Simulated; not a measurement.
Take Ba in the bcc (W type) structure (space group Im-3m, No. 229; a = 5.024 Å; relaxed with 0.1 eV smearing) as the base. Axes: x, y, z lie along the cube axes.

Computed with plane-wave PAW DFT at the PBE level (unnamed code 420 eV), no SOC.

Strains are applied to the cell and any free atomic positions relax.

One change was made to it. Results:

```json
[
 {"quantity": "energy relative to the base (free energy F)", "base": "0 meV/atom", "after": "+0.9 meV/atom"},
 {"quantity": "shortest interatomic distance", "base": "4.351 Å", "after": "4.380 Å"}
]
```

Name the change that was made.
A) uniaxial strain ε_zz = +2.00 %
B) uniaxial strain ε_zz = −2.50 %
C) uniaxial strain ε_zz = +1.00 %
D) uniaxial strain ε_zz = +3.00 %

A, uniaxial strain ε_zz = +2.00 %. For comparison, the shortest interatomic distance in the other runs: uniaxial strain ε_zz = −2.50 % gives 4.315 Å; uniaxial strain ε_zz = +3.00 % gives 4.395 Å; uniaxial strain ε_zz = +1.00 % gives 4.366 Å.

No phonon test of stability was made.
